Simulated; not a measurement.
Ca on the Hf site + O vacancy in monoclinic HfO2. Computed with PBE, PAW (plane waves to 420 eV).

Input:

Input:
```yaml
crystal:
  lattice:
    - [10.32304856, 0.0, 0.003432]
    - [0.0, 10.42401756, 0.0]
    - [-1.80010936, 0.0, 10.55247386]
  atoms:
    - { symbol: Ca, position: [0.1408655149, 0.0203362036, 0.1093823752] }
    - { symbol: Hf, position: [0.1381114147, 0.2230466303, 0.3558170825] }
    - { symbol: Hf, position: [0.3643152252, 0.2664216202, 0.1443604181] }
    - { symbol: Hf, position: [0.3623946455, 0.4790585794, 0.3952104581] }
    - { symbol: O, position: [0.032573797, 0.0812545451, 0.4206783477] }
    - { symbol: O, position: [0.2241959039, 0.3717839377, 0.487616602] }
    - { symbol: O, position: [0.2275620225, 0.3739136085, 0.2371788473] }
    - { symbol: O, position: [0.2739377695, 0.1232761541, 0.2563209034] }
    - { symbol: O, position: [0.2794102286, 0.126283587, 0.0088858155] }
    - { symbol: O, position: [0.4668590419, 0.3352053606, 0.3252596415] }
    - { symbol: O, position: [0.4664424918, 0.4139239999, 0.0749815737] }
    - { symbol: Hf, position: [0.1385319359, 0.021990017, 0.6044397845] }
    - { symbol: Hf, position: [0.1433455765, 0.230242993, 0.8563522658] }
    - { symbol: Hf, position: [0.3626288346, 0.271484506, 0.6451953407] }
    - { symbol: Hf, position: [0.3625660254, 0.4778103893, 0.8959007514] }
    - { symbol: O, position: [0.0300761955, 0.0863710284, 0.9192080164] }
    - { symbol: O, position: [0.0330659104, 0.163757179, 0.6736936962] }
    - { symbol: O, position: [0.227858881, 0.367674493, 0.9859140465] }
    - { symbol: O, position: [0.2249077497, 0.3792246003, 0.7388811186] }
    - { symbol: O, position: [0.2749842548, 0.1219018409, 0.7621613055] }
    - { symbol: O, position: [0.2760240002, 0.1284552017, 0.5111928631] }
    - { symbol: O, position: [0.4666623569, 0.3358451456, 0.8265876815] }
    - { symbol: O, position: [0.4673179563, 0.4141266092, 0.5759039382] }
    - { symbol: Hf, position: [0.1378185051, 0.5206255665, 0.1039024246] }
    - { symbol: Hf, position: [0.1384554006, 0.7290049875, 0.3547440043] }
    - { symbol: Hf, position: [0.3615459359, 0.7719243121, 0.1461292071] }
    - { symbol: Hf, position: [0.3680157836, 0.9788868066, 0.3966048684] }
    - { symbol: O, position: [0.0333057812, 0.5848873242, 0.4242261902] }
    - { symbol: O, position: [0.0334786643, 0.6646647248, 0.1734901496] }
    - { symbol: O, position: [0.2247532472, 0.8707729605, 0.4889140156] }
    - { symbol: O, position: [0.2295487965, 0.8755899885, 0.2399598666] }
    - { symbol: O, position: [0.2756663484, 0.6207936681, 0.2611708432] }
    - { symbol: O, position: [0.2758033928, 0.6284385058, 0.0110045229] }
    - { symbol: O, position: [0.4671255915, 0.8362719622, 0.3258554154] }
    - { symbol: O, position: [0.4666288308, 0.9134460035, 0.075888018] }
    - { symbol: Hf, position: [0.137150545, 0.5210124558, 0.604338796] }
    - { symbol: Hf, position: [0.1374227391, 0.7291444086, 0.8545728971] }
    - { symbol: Hf, position: [0.3623442209, 0.7714324774, 0.6450270018] }
    - { symbol: Hf, position: [0.3613045847, 0.9782827029, 0.8955535503] }
    - { symbol: O, position: [0.0329869335, 0.5853755233, 0.9247170306] }
    - { symbol: O, position: [0.0340504815, 0.6643809145, 0.6750214397] }
    - { symbol: O, position: [0.228166956, 0.8756945879, 0.9873497007] }
    - { symbol: O, position: [0.2248995398, 0.8787851505, 0.7376075411] }
    - { symbol: O, position: [0.2746044436, 0.6211220676, 0.7612931074] }
    - { symbol: O, position: [0.2755185927, 0.6285858484, 0.5108567732] }
    - { symbol: O, position: [0.4656134846, 0.835938048, 0.8257858334] }
    - { symbol: O, position: [0.4660482928, 0.9143516018, 0.5764289902] }
    - { symbol: Hf, position: [0.637317433, 0.0210111616, 0.1046119052] }
    - { symbol: Hf, position: [0.6385624079, 0.2284415411, 0.3548113838] }
    - { symbol: Hf, position: [0.8574972388, 0.2737859498, 0.142455279] }
    - { symbol: Hf, position: [0.8622502752, 0.4778558126, 0.3962980716] }
    - { symbol: O, position: [0.533344116, 0.0854067522, 0.4249790284] }
    - { symbol: O, position: [0.5337122742, 0.1650168042, 0.1738625689] }
    - { symbol: O, position: [0.7239327509, 0.3718920144, 0.4884942956] }
    - { symbol: O, position: [0.7238267876, 0.3789278506, 0.2384590599] }
    - { symbol: O, position: [0.7754442481, 0.127087902, 0.2625328095] }
    - { symbol: O, position: [0.7710454245, 0.128097827, 0.0147126309] }
    - { symbol: O, position: [0.9713543556, 0.3329029976, 0.3280097958] }
    - { symbol: O, position: [0.9630387284, 0.4097936106, 0.0738558069] }
    - { symbol: Hf, position: [0.6376063708, 0.0211389965, 0.6034005639] }
    - { symbol: Hf, position: [0.6376819062, 0.2277236114, 0.8540676064] }
    - { symbol: Hf, position: [0.8615085231, 0.27153578, 0.6462967911] }
    - { symbol: Hf, position: [0.8623066912, 0.4777217992, 0.895934941] }
    - { symbol: O, position: [0.5341813158, 0.0853679681, 0.9238721057] }
    - { symbol: O, position: [0.5334672926, 0.1634451901, 0.6740544471] }
    - { symbol: O, position: [0.7242945964, 0.3712360822, 0.9890527737] }
    - { symbol: O, position: [0.7238575419, 0.3788876289, 0.7378480126] }
    - { symbol: O, position: [0.7745584887, 0.1211573512, 0.7614282739] }
    - { symbol: O, position: [0.7752357009, 0.1291836982, 0.5122439558] }
    - { symbol: O, position: [0.9661021615, 0.3350240711, 0.8253118192] }
    - { symbol: O, position: [0.9668617995, 0.4147668904, 0.5752387217] }
    - { symbol: Hf, position: [0.6379188588, 0.5209182318, 0.104869193] }
    - { symbol: Hf, position: [0.6380566657, 0.7280817153, 0.3548970874] }
    - { symbol: Hf, position: [0.8620842287, 0.7722424162, 0.1454991828] }
    - { symbol: Hf, position: [0.8628823843, 0.9783087886, 0.3962997234] }
    - { symbol: O, position: [0.5333653444, 0.5861776037, 0.424911379] }
    - { symbol: O, position: [0.5336630483, 0.6639021214, 0.1750179265] }
    - { symbol: O, position: [0.724268927, 0.8706551875, 0.4879886431] }
    - { symbol: O, position: [0.724896854, 0.8789393122, 0.2376574793] }
    - { symbol: O, position: [0.7748257098, 0.6220311565, 0.2614031558] }
    - { symbol: O, position: [0.775304561, 0.6282059021, 0.0109128861] }
    - { symbol: O, position: [0.9682717571, 0.8360248949, 0.320720347] }
    - { symbol: O, position: [0.9611280479, 0.9120719528, 0.073792277] }
    - { symbol: Hf, position: [0.6379127758, 0.5205786441, 0.6042690606] }
    - { symbol: Hf, position: [0.6383599, 0.7279965456, 0.8538405093] }
    - { symbol: Hf, position: [0.8624737776, 0.7722307178, 0.6457932076] }
    - { symbol: Hf, position: [0.8637421846, 0.9807350272, 0.9010285054] }
    - { symbol: O, position: [0.5333150395, 0.5862441067, 0.9248412165] }
    - { symbol: O, position: [0.5339164027, 0.6646676916, 0.6749803067] }
    - { symbol: O, position: [0.7240732843, 0.8720021631, 0.988578402] }
    - { symbol: O, position: [0.7244839783, 0.8788031858, 0.7375008589] }
    - { symbol: O, position: [0.7749851718, 0.6213493509, 0.7623443643] }
    - { symbol: O, position: [0.7755697155, 0.6287903823, 0.5125021928] }
    - { symbol: O, position: [0.9661993447, 0.8354964516, 0.8249289444] }
    - { symbol: O, position: [0.9656770037, 0.9146923057, 0.5755198607] }
  host:
    repeats: [2, 2, 2]
    atoms:
      - { symbol: Hf, position: [0.2757368, 0.0428758, 0.2083827] }
      - { symbol: Hf, position: [0.2757368, 0.4571242, 0.7083827] }
      - { symbol: Hf, position: [0.7242632, 0.5428758, 0.2916173] }
      - { symbol: Hf, position: [0.7242632, 0.9571242, 0.7916173] }
      - { symbol: O, position: [0.0671031, 0.1714332, 0.8485061] }
      - { symbol: O, position: [0.0671031, 0.3285668, 0.3485061] }
      - { symbol: O, position: [0.4492, 0.742799, 0.9766588] }
      - { symbol: O, position: [0.4492, 0.757201, 0.4766588] }
      - { symbol: O, position: [0.5508, 0.242799, 0.5233412] }
      - { symbol: O, position: [0.5508, 0.257201, 0.0233412] }
      - { symbol: O, position: [0.9328969, 0.6714332, 0.6514939] }
      - { symbol: O, position: [0.9328969, 0.8285668, 0.1514939] }
basis:
  ecutwfc: 420
  ecutrho_ratio: 4
  xc_grid: 2
kpoints:
  mp_grid: { grid: [2, 2, 2], shift: [0.5, 0.5, 0.5] }
hamiltonian:
  xc: pbe
  dispersion: none
  pseudopotentials: { kind: paw }
scf:
  n_extra_bands: 47
  occupations: { method: fermi_dirac, width: 0.01 }
relax:
  f_tol: 0.02
  max_steps: 90
checkpoint:
  write: qp0m0.run
  write_every: 1000
output:
  forces: true
```

Log, shortened and rounded:

```
Relaxation: its limit of steps is 90 (relax.max_steps)
WARN dft: RAYON_NUM_THREADS=16 ignored (pool sized by the plan → 16); use --threads N
Pseudopotentials: kind: paw
Pseudopotential: Ca, paw, valence charge 10
Pseudopotential: Hf, paw, valence charge 26
Pseudopotential: O, paw, valence charge 6
Functional definition: PBE
Crystal: 95 atoms, lattice volume = 1135.591 Å³
Basis set: ecut = 420 eV, 22165 PW (Γ), exchange–correlation on 144×144×144 points (8 copies of the dense FFT grid, shifted against one another)
Bands: 644, of which v1, the nominal top of the filled ones, is band 597 counted from 1 (596 counted from 0)
Symmetry: 1 space group operations
Space group: P1 (ITA 1), of the structure as read, at distance tolerance 1.0e-4 Å
k-points: 4 of 8 (time reversal used)
Initial density: superposition of atomic densities (neutral atoms: chi_scale 0, normalization atom), corrected by the library's trained network
Initial wavefunctions: pseudopotential atomic-orbital guess
Eigensolver: davidson
Functional: x = pbe(κ = 0.804, μ = 0.219515), c = pbe(β = 0.066725)
SCF iter   1: F=—  HF=-525096.120449 eV  |F-HF|=—  |Δ(HF+E_count)|=         —  Δρ=5.79e-3  dr2=1.52e0  ethr=1.77e-3  ⟨swp⟩=6.0  Hψ=8280  notcnv=0  defer=101
all-band conjugate gradients solve this SCF's bands
preconditioner: auto → Resta (q_TF=auto, 2.751 Å⁻¹)
SCF iter   2: F=—  HF=-525095.879217 eV  |F-HF|=—  |Δ(HF+E_count)|=   2.41e-1  Δρ=3.75e-3  dr2=5.94e-1  ethr=1.28e-4  ⟨swp⟩=3.0  Hψ=3212  notcnv=0  defer=168
SCF iter   3: F=—  HF=-525095.755807 eV  |F-HF|=—  |Δ(HF+E_count)|=   1.23e-1  Δρ=2.38e-3  dr2=7.41e-2  ethr=4.98e-5  ⟨swp⟩=5.0  Hψ=5642  notcnv=0  defer=168
SCF iter   4: F=—  HF=-525095.737969 eV  |F-HF|=—  |Δ(HF+E_count)|=   1.78e-2  Δρ=8.08e-4  dr2=1.28e-2  ethr=6.21e-6  ⟨swp⟩=3.5  Hψ=5420  notcnv=0  defer=168
SCF iter   5: F=—  HF=-525095.739488 eV  |F-HF|=—  |Δ(HF+E_count)|=   1.52e-3  Δρ=4.24e-4  dr2=2.47e-3  ethr=1.07e-6  ⟨swp⟩=3.0  Hψ=4836  notcnv=0  defer=168
SCF iter   6: F=—  HF=-525095.741840 eV  |F-HF|=—  |Δ(HF+E_count)|=   2.35e-3  Δρ=1.61e-4  dr2=3.44e-4  ethr=2.07e-7  ⟨swp⟩=3.0  Hψ=5010  notcnv=0  defer=168
SCF iter   7: F=—  HF=-525095.742127 eV  |F-HF|=—  |Δ(HF+E_count)|=   2.87e-4  Δρ=7.64e-5  dr2=8.09e-5  ethr=2.88e-8  ⟨swp⟩=2.0  Hψ=4804  notcnv=0  defer=168
SCF iter   8: F=—  HF=-525095.742204 eV  |F-HF|=—  |Δ(HF+E_count)|=   7.71e-5  Δρ=4.98e-5  dr2=2.52e-5  ethr=6.78e-9  ⟨swp⟩=2.0  Hψ=4676  notcnv=0  defer=168
[...]
  atom  22  O      0.00038411     0.00091938     0.00078405
  atom  23  O     -0.00048201    -0.00111069    -0.00037915
  atom  24  Hf     0.00068744     0.00050715    -0.00037025
  atom  25  Hf    -0.00158239    -0.00016646    -0.00104438
  atom  26  Hf     0.00118918     0.00048281    -0.00167449
  atom  27  Hf    -0.00085370    -0.00254686     0.00018600
  atom  28  O     -0.00014033    -0.00054366    -0.00073971
  atom  29  O      0.00097234    -0.00002785    -0.00036957
  atom  30  O      0.00031329     0.00061604    -0.00028553
  atom  31  O     -0.00085059     0.00029458    -0.00190116
  atom  32  O      0.00105524    -0.00069724     0.00020516
  atom  33  O     -0.00020168    -0.00110105    -0.00063934
  atom  34  O     -0.00016035    -0.00014441     0.00082566
  atom  35  O     -0.00173743    -0.00033088    -0.00097328
  atom  36  Hf    -0.00058888     0.00279829     0.00095123
  atom  37  Hf    -0.00209785    -0.00271932    -0.00101260
  atom  38  Hf    -0.00129116     0.00043093     0.00237959
  atom  39  Hf    -0.00244012     0.00025377     0.00372277
  atom  40  O     -0.00094786    -0.00012887     0.00031768
  atom  41  O      0.00102704     0.00064595    -0.00000873
  atom  42  O      0.00131133     0.00247875     0.00052980
  atom  43  O      0.00009403     0.00111101    -0.00258623
  atom  44  O      0.00063027     0.00046589     0.00054929
  atom  45  O      0.00014662    -0.00149991    -0.00053814
  atom  46  O     -0.00084490    -0.00054822    -0.00057116
  atom  47  O      0.00008725     0.00198740    -0.00116225
  atom  48  Hf     0.00200969    -0.00293639    -0.00008658
  atom  49  Hf    -0.00063670     0.00025012    -0.00064814
  atom  50  Hf    -0.00447519     0.00312348    -0.00210150
  atom  51  Hf    -0.00008370     0.00237727     0.00016924
  atom  52  O     -0.00055605     0.00126178     0.00044882
  atom  53  O      0.00048859     0.00052576     0.00240491
  atom  54  O     -0.00010168    -0.00049904    -0.00064058
  atom  55  O      0.00030038    -0.00027635     0.00067685
  atom  56  O     -0.00004889     0.00068600    -0.00049405
  atom  57  O      0.00011622     0.00053002    -0.00094021
  atom  58  O      0.00117168    -0.00076652    -0.00180412
  atom  59  O     -0.00093965    -0.00202049     0.00093954
  atom  60  Hf     0.00170957    -0.00239439     0.00127071
  atom  61  Hf     0.00120152    -0.00089226    -0.00083498
  atom  62  Hf     0.00004637     0.00083179     0.00073430
  atom  63  Hf     0.00098167     0.00050452    -0.00114035
  atom  64  O      0.00191058     0.00019609    -0.00014820
  atom  65  O      0.00025765     0.00025146     0.00118009
  atom  66  O     -0.00089743    -0.00005540     0.00012312
  atom  67  O     -0.00002629    -0.00053265    -0.00021653
  atom  68  O     -0.00018625     0.00014436     0.00079032
  atom  69  O      0.00013062     0.00049255     0.00052325
  atom  70  O     -0.00023511    -0.00100855    -0.00144178
  atom  71  O     -0.00137034    -0.00026331     0.00050485
  atom  72  Hf    -0.00000762     0.00381772    -0.00104865
  atom  73  Hf     0.00035526    -0.00029939     0.00025562
  atom  74  Hf     0.00046835     0.00177561    -0.00078752
  atom  75  Hf    -0.00003305    -0.00347007    -0.00120401
  atom  76  O     -0.00074990    -0.00148203    -0.00159181
  atom  77  O     -0.00086482     0.00063184    -0.00064124
  atom  78  O      0.00005432     0.00058263     0.00047018
  atom  79  O     -0.00090820     0.00061617    -0.00034282
  atom  80  O     -0.00013001    -0.00138886     0.00044391
  atom  81  O     -0.00007645    -0.00012015     0.00038389
  atom  82  O      0.00000119     0.00104705     0.00082916
  atom  83  O     -0.00311547    -0.00012585     0.00179129
  atom  84  Hf     0.00084382     0.00278443     0.00178525
  atom  85  Hf    -0.00014522     0.00096905     0.00165073
  atom  86  Hf     0.00064726     0.00018177     0.00151414
  atom  87  Hf     0.00416119    -0.00152594     0.00286890
  atom  88  O     -0.00079756    -0.00013616     0.00065821
  atom  89  O     -0.00004349    -0.00082588    -0.00122714
  atom  90  O     -0.00090331     0.00086523    -0.00012127
  atom  91  O     -0.00054264     0.00076424    -0.00046941
  atom  92  O      0.00009723    -0.00079188    -0.00038994
  atom  93  O     -0.00011729    -0.00098804    -0.00049211
  atom  94  O     -0.00162379    -0.00058414    -0.00320658
  atom  95  O      0.00104656     0.00118727     0.00033263
  max |Σ_I F_I| component: 1.29e-4 eV/Å
--- Band table ---
  band table: none
--- Relaxed structure (6 steps of the walk, 6 accepted, 0 SCFs on fresh bases) ---
  F+E_penalty+E_count = -525098.25729631 eV   max|allowed force component| = 8.932e-3 eV/Å
  atoms:
    - { symbol: Ca, position: [0.143134, 0.009749, 0.102009] }
    - { symbol: Hf, position: [0.149382, 0.236298, 0.368691] }
    - { symbol: Hf, position: [0.359349, 0.268008, 0.143895] }
    - { symbol: Hf, position: [0.366768, 0.479986, 0.396678] }
    - { symbol: O, position: [0.036720, 0.085399, 0.414235] }
    - { symbol: O, position: [0.229599, 0.373292, 0.493544] }
    - { symbol: O, position: [0.220405, 0.375220, 0.240297] }
    - { symbol: O, position: [0.263045, 0.128896, 0.265999] }
    - { symbol: O, position: [0.285394, 0.134207, 0.003763] }
    - { symbol: O, position: [0.465598, 0.334879, 0.326526] }
    - { symbol: O, position: [0.464538, 0.413952, 0.076691] }
    - { symbol: Hf, position: [0.139533, 0.020179, 0.604543] }
    - { symbol: Hf, position: [0.137801, 0.226851, 0.855450] }
    - { symbol: Hf, position: [0.364887, 0.272302, 0.650257] }
    - { symbol: Hf, position: [0.359988, 0.478171, 0.897399] }
    - { symbol: O, position: [0.022842, 0.101281, 0.926389] }
    - { symbol: O, position: [0.033384, 0.162963, 0.672035] }
    - { symbol: O, position: [0.221440, 0.371735, 0.989823] }
    - { symbol: O, position: [0.225896, 0.380306, 0.739655] }
    - { symbol: O, position: [0.274409, 0.120811, 0.759788] }
    - { symbol: O, position: [0.277048, 0.130070, 0.515721] }
    - { symbol: O, position: [0.467303, 0.335635, 0.827530] }
    - { symbol: O, position: [0.469404, 0.414425, 0.577029] }
    - { symbol: Hf, position: [0.137340, 0.518651, 0.105242] }
    - { symbol: Hf, position: [0.140197, 0.728238, 0.353817] }
    - { symbol: Hf, position: [0.362343, 0.770737, 0.146896] }
    - { symbol: Hf, position: [0.360337, 0.976067, 0.394960] }
    - { symbol: O, position: [0.036134, 0.579727, 0.422143] }
    - { symbol: O, position: [0.033411, 0.662220, 0.174141] }
    - { symbol: O, position: [0.224401, 0.871833, 0.490732] }
    - { symbol: O, position: [0.234366, 0.867081, 0.249036] }
    - { symbol: O, position: [0.276804, 0.615906, 0.261540] }
    - { symbol: O, position: [0.274432, 0.623403, 0.014036] }
    - { symbol: O, position: [0.473031, 0.838175, 0.326985] }
    - { symbol: O, position: [0.466402, 0.916094, 0.078237] }
    - { symbol: Hf, position: [0.138148, 0.522556, 0.605538] }
    - { symbol: Hf, position: [0.139124, 0.727449, 0.855705] }
    - { symbol: Hf, position: [0.362769, 0.772091, 0.646936] }
    - { symbol: Hf, position: [0.361759, 0.979938, 0.896673] }
    - { symbol: O, position: [0.031487, 0.586801, 0.926858] }
    - { symbol: O, position: [0.032656, 0.662893, 0.674111] }
    - { symbol: O, position: [0.233780, 0.861934, 0.984882] }
    - { symbol: O, position: [0.223745, 0.879114, 0.737770] }
    - { symbol: O, position: [0.275384, 0.622290, 0.762887] }
    - { symbol: O, position: [0.275565, 0.628706, 0.512498] }
    - { symbol: O, position: [0.466681, 0.836420, 0.824064] }
    - { symbol: O, position: [0.466265, 0.913918, 0.574375] }
    - { symbol: Hf, position: [0.637457, 0.018470, 0.103094] }
    - { symbol: Hf, position: [0.635050, 0.225950, 0.355148] }
    - { symbol: Hf, position: [0.840560, 0.280075, 0.141041] }
    - { symbol: Hf, position: [0.865224, 0.476488, 0.394384] }
    - { symbol: O, position: [0.531410, 0.086014, 0.424406] }
    - { symbol: O, position: [0.533867, 0.163908, 0.174902] }
    - { symbol: O, position: [0.726729, 0.370259, 0.486618] }
    - { symbol: O, position: [0.720159, 0.380632, 0.236518] }
    - { symbol: O, position: [0.777775, 0.123318, 0.259010] }
    - { symbol: O, position: [0.775202, 0.133357, 0.012139] }
    - { symbol: O, position: [0.967909, 0.324833, 0.311483] }
    - { symbol: O, position: [0.967266, 0.400666, 0.071582] }
    - { symbol: Hf, position: [0.638581, 0.020029, 0.604003] }
    - { symbol: Hf, position: [0.637341, 0.227131, 0.852455] }
    - { symbol: Hf, position: [0.862902, 0.270242, 0.644984] }
    - { symbol: Hf, position: [0.862761, 0.478264, 0.893797] }
    - { symbol: O, position: [0.536599, 0.083730, 0.923123] }
    - { symbol: O, position: [0.533533, 0.163312, 0.674536] }
    - { symbol: O, position: [0.719607, 0.375140, 0.987226] }
    - { symbol: O, position: [0.724911, 0.378696, 0.737835] }
    - { symbol: O, position: [0.774311, 0.121950, 0.759815] }
    - { symbol: O, position: [0.774940, 0.126742, 0.509648] }
    - { symbol: O, position: [0.968481, 0.342641, 0.818404] }
    - { symbol: O, position: [0.970559, 0.408072, 0.568654] }
    - { symbol: Hf, position: [0.632664, 0.526272, 0.102035] }
    - { symbol: Hf, position: [0.641165, 0.729472, 0.355139] }
    - { symbol: Hf, position: [0.861734, 0.770962, 0.145377] }
    - { symbol: Hf, position: [0.865002, 0.978581, 0.394407] }
    - { symbol: O, position: [0.535991, 0.585895, 0.424448] }
    - { symbol: O, position: [0.534057, 0.666039, 0.175488] }
    - { symbol: O, position: [0.726712, 0.870640, 0.489363] }
    - { symbol: O, position: [0.726181, 0.878790, 0.239789] }
    - { symbol: O, position: [0.775079, 0.618832, 0.261838] }
    - { symbol: O, position: [0.774356, 0.628622, 0.010845] }
    - { symbol: O, position: [0.966959, 0.831731, 0.327957] }
    - { symbol: O, position: [0.950065, 0.918390, 0.077805] }
    - { symbol: Hf, position: [0.640097, 0.521942, 0.604509] }
    - { symbol: Hf, position: [0.637554, 0.730157, 0.853266] }
    - { symbol: Hf, position: [0.863122, 0.772605, 0.646049] }
    - { symbol: Hf, position: [0.865003, 0.980274, 0.898688] }
    - { symbol: O, position: [0.530471, 0.588000, 0.924403] }
    - { symbol: O, position: [0.534329, 0.664173, 0.673185] }
    - { symbol: O, position: [0.716533, 0.871997, 0.986165] }
    - { symbol: O, position: [0.725555, 0.878154, 0.737810] }
    - { symbol: O, position: [0.776639, 0.621827, 0.760861] }
    - { symbol: O, position: [0.779708, 0.626569, 0.511045] }
    - { symbol: O, position: [0.969521, 0.839046, 0.826023] }
    - { symbol: O, position: [0.967197, 0.915607, 0.574184] }
```
